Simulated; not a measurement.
The parent structure is BAs in the zinc blende structure (space group F-43m, No. 216).

```yaml
crystal:
  lattice:
    - [0.00000, 2.40463, 2.40463]
    - [2.40463, 0.00000, 2.40463]
    - [2.40463, 2.40463, 0.00000]
  atoms:
    - { symbol: B, position: [0.00000, 0.00000, 0.00000] }
    - { symbol: As, position: [0.25000, 0.25000, 0.25000] }
```

Cartesian axes are those of the cell as printed.

Level of theory: PBE, PAW, cutoff 420 eV, no spin-orbit coupling.

Strains are applied to the cell and any free atomic positions relax.

One change was made to it. Results:

```tsv
quantity	base	after
band gap	1.21 eV	1.02 eV
energy relative to the base (free energy F)	0 meV/atom	+10 meV/atom
shortest interatomic distance	2.082 Å	2.104 Å
```

### Question
Name the change that was made.
A) uniaxial strain ε_zz = +3.00 %
B) uniaxial strain ε_zz = +1.50 %
C) uniaxial strain ε_zz = +2.50 %

### Answer
A, uniaxial strain ε_zz = +3.00 %. For comparison, the energy relative to the base in the other runs: uniaxial strain ε_zz = +2.50 % gives +7.1 meV/atom; uniaxial strain ε_zz = +1.50 % gives +2.6 meV/atom.

Whether these cells are dynamically stable was not tested.
